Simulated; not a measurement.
Ag on monolayer 1H MoS2, one in a 3x3 cell, energies for each (79.0 Å²). Energies are against an atom of fcc Ag, without zero-point or thermal terms; each row is named by its start.

Level of theory: PBE (plane waves to 420 eV, PAW).

Slab: 28 atoms; k 2x2x1, smearing 0.01 eV, dipole-corrected; 1 atoms held, the rest relaxed; each run with such symmetry as its start has; spin-polarised, no spin-orbit, no U, no dispersion correction.

A negative adsorption energy means that the adsorbate is more stable on the surface than in its reference. Starts that drift may end in the same place. Heights count from the host atoms within 0.3 Å of the top one. The three slabs with 0.5 μB are ungapped, with partly filled bands: on so coarse a k-mesh their moments aren't converged, and the small energy differences between sites may not be either.

```csv
starting site,E_ads (eV),height (Å),nearest host atom (Å),bonded to,change of the vacuum step (eV),lateral drift (Å),moment (μB)
top S,___,2.52,S 2.53,S,-0.27,0.0,1.0
over Mo at depth 1.6 Å,2.06,___,S 2.75,3 S,-0.48,0.0,0.5
hollow S-S-S,2.00,2.07,S 2.75,3 S,-0.56,0.0,0.5
bridge S-S (span 3.2 Å),2.00,2.06,S 2.74,3 S,-0.56,0.9,0.5
```

Problem. What belongs in the gaps?

Solution. 
- top S, E_ads (eV): 2.18
- over Mo at depth 1.6 Å, height (Å): 2.05
